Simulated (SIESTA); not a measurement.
## One base run on Ba5Al2Ge7 (C2/m, 28 atoms in the cell) and variants with one or two settings moved

```
Ba5Al2Ge7
1.0
    4.27771    -5.11259     0.00000
    4.27771     5.11259     0.00000
   -4.26476     0.00000    17.74706
Ba Al Ge
10 4 14
Direct
  0.24869   0.75131   0.00000
  0.75131   0.24869   0.00000
  0.87546   0.43036   0.78939
  0.12454   0.56964   0.21061
  0.56964   0.12454   0.21061
  0.43036   0.87546   0.78939
  0.70952   0.29048   0.50000
  0.29048   0.70952   0.50000
  0.23952   0.23952   0.64389
  0.76048   0.76048   0.35611
  0.77558   0.77558   0.07164
  0.22442   0.22442   0.92836
  0.07705   0.07705   0.26692
  0.92295   0.92295   0.73308
  0.64128   0.64128   0.64419
  0.35872   0.35872   0.35581
  0.70506   0.70506   0.93372
  0.29494   0.29494   0.06628
  0.05953   0.05953   0.13234
  0.94047   0.94047   0.86766
  0.58495   0.58495   0.15189
  0.41505   0.41505   0.84811
  0.18068   0.18068   0.45239
  0.81932   0.81932   0.54761
  0.66681   0.03709   0.64237
  0.33319   0.96291   0.35763
  0.96291   0.33319   0.35763
  0.03709   0.66681   0.64237
```

Base run A: LDA PW92, numerical atomic orbitals DZP, PseudoDojo LDA standard norm-conserving potentials (rewritten from UPF to PSML) run with SIESTA, self-consistent single point.

Its settings: XC.functional = LDA; XC.authors = PW92; potentials = PseudoDojo LDA standard; PAO.BasisSize = DZP; PAO.EnergyShift = 0.01 Ry; MeshCutoff = 400 Ry; kgrid.MonkhorstPack = 3 3 1 shifted by 0.5 0.5 0.5; OccupationFunction = MP; OccupationMPOrder = 0; ElectronicTemperature = 0.1 eV; MaxSCFIterations = 150; SCF.Mixer.Method = Pulay; SCF.Mixer.Weight = 0.2; SCF.Mixer.History = 6; SCF.DM.Tolerance = 1.0E-05.

The starting cell comes from a database of computed structures (which also holds hypothetical and non-ambient phases and stackings), without a prior relaxation at this level. Its lattice was rescaled by a random factor within 2.5 % of one. Values carry the incompleteness of an atom-centred basis. In the base run, with a pressure of about 3 GPa the cell is away from its equilibrium volume at this level. In the base run, forces exceed 1 eV/Å. Without a gap this mesh is coarse (it stands for a supercell whose shortest vector is 18 Å).

ΔF is the free energy per atom less that of run A. 

Runs:
- B: lattice scaled by 0.97; MeshCutoff: 400 Ry → 240 Ry
- C: kgrid.MonkhorstPack: 3 3 1 shifted by 0.5 0.5 0.5 → 2 2 1 shifted by 0.5 0.5 0.5
- D: SCF.DM.Tolerance: 1.0E-05 → default; SCF.DM.Converge: default → false; SCF.H.Converge: default → false; SCF.FreeE.Converge: default → true; SCF.FreeE.Tolerance: default → 1.0E-03 eV
- E: PAO.EnergyShift: 0.01 Ry → 0.001 Ry
- F: MaxSCFIterations: 150 → 300

```json
[
 {"run": "A", "ΔF (meV/atom)": "0.00", "pressure (GPa)": "3.15", "largest force (eV/Å)": "1.595", "k-points": "6"},
 {"run": "B", "ΔF (meV/atom)": "95.6", "pressure (GPa)": "10.00", "largest force (eV/Å)": "2.343", "k-points": "6"},
 {"run": "C", "ΔF (meV/atom)": "11.6", "pressure (GPa)": "3.34", "largest force (eV/Å)": "1.897", "k-points": "2"},
 {"run": "D", "ΔF (meV/atom)": "0.00", "pressure (GPa)": "3.16", "largest force (eV/Å)": "1.599", "k-points": "6"},
 {"run": "E", "ΔF (meV/atom)": "-540.9", "pressure (GPa)": "5.40", "largest force (eV/Å)": "1.073", "k-points": "6"},
 {"run": "F", "ΔF (meV/atom)": "0.00", "pressure (GPa)": "3.15", "largest force (eV/Å)": "1.595", "k-points": "6"}
]
```

Run E against A: The free energy drops by 541 meV/atom, the pressure goes from 3.15 to 5.40 GPa and the largest force goes from 1.595 to 1.073 eV/Å.

Run C against A: The free energy rises by 11.6 meV/atom, the pressure goes from 3.15 to 3.34 GPa and the largest force goes from 1.595 to 1.897 eV/Å.

Run B against A: The free energy rises by 95.6 meV/atom, the pressure goes from 3.15 to 10.00 GPa and the largest force goes from 1.595 to 2.343 eV/Å.
